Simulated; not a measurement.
Gap of a one-dimensional Cd body, 2 atoms a period at several levels, all on one geometry.

```yaml
crystal:
  lattice:
    - [13.00000, 0.00000, 0.00000]
    - [0.00000, 11.00000, 0.00000]
    - [0.00000, 0.00000, 3.20187]
  atoms:
    - { symbol: Cd, position: [0.38790, 0.50000, 0.00000] }
    - { symbol: Cd, position: [0.61210, 0.50000, 0.50000] }
```

Levels: PBE (plane waves to 420 eV, PAW); PBE with spin-orbit coupling run with an electronic-structure code; r2SCAN (plane waves to 500 eV, PAW). Unmarked values and the geometry are of the first. Mesh 1×1×72; the gaps are between the band edges on its points. The valence top is sharp and can fall between them, so the last digit of each gap is uncertain. No spin polarisation. It repeats along c; a and b span vacuum. A hypothetical model. It keeps the symmetry and period of its start, so it need not be a minimum against all distortions. Pairing along the axis, which can open a gap, is among the distortions not tried.

| level | gap (eV) |
|---|---|
| PBE | 0.46 |
| PBE+SOC | 0.46 |
| r2SCAN | (withheld) |

**Question.** What belongs in the gaps?

**Answer.** 
- r2SCAN, gap (eV): 0.47
